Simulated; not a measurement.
Base system: HgI$_{2}$ in the 2H-MoS2 type structure (space group P6_3/mmc, No. 194; a = 4.071 Å, c = 13.559 Å; a hypothetical phase, not in the database extracts checked; layered, stacked along the Cartesian z axis).

It is then changed as follows: F takes the place of I on all its sites, then cell and atoms are relaxed.

Levels (PAW, earlier PAW set): PBEsol-D3(BJ) (420 eV, without spin-orbit coupling); r2SCAN (500 eV, no SOC); HSE06 (420 eV, no spin-orbit coupling); PBEsol+SOC (420 eV, noncollinear with spin-orbit coupling).

One geometry, relaxed with PBEsol-D3(BJ), under each level:

| level | band gap | lowest conduction level above the VBM at special points | electron mass |
|---|---|---|---|
| PBEsol-D3(BJ) | 0.47 eV | Γ 0.47 eV; A 1.34 eV; M 4.60 eV; L 4.62 eV | – |
| r2SCAN | ___ | ___ | – |
| HSE06 | 2.25 eV | Γ 2.25 eV; A 3.05 eV; M 6.75 eV | – |
| PBEsol+SOC | 0.35 eV | Γ 0.35 eV; A 1.21 eV; M 4.48 eV; L 4.50 eV | 0.33 mₑ along c, 0.32 mₑ across (at Γ) |

Problem. Give the withheld r2SCAN results.

Solution. 
- r2SCAN, band gap: 0.97 eV
- r2SCAN, lowest conduction level above the VBM at special points: Γ 0.97 eV; A 1.79 eV; M 5.23 eV; L 5.24 eV

Single points use the geometry relaxed with PBEsol-D3(BJ). HSE06 gaps are upper bounds (no full band path). The spin-orbit shifts are approximate. Spin-orbit coupling, missing from the scalar runs, can matter with Hg. Masses are band curvatures over ±0.01 Å⁻¹ around the edge. Whether these cells are dynamically stable was not tested. As relaxed here, HgF2 is a hypothetical phase, not in the database extracts checked. The runs without spin-orbit coupling are not spin-polarised. HgF2 changed shape or symmetry markedly on relaxing and may have left the parent's structure type.
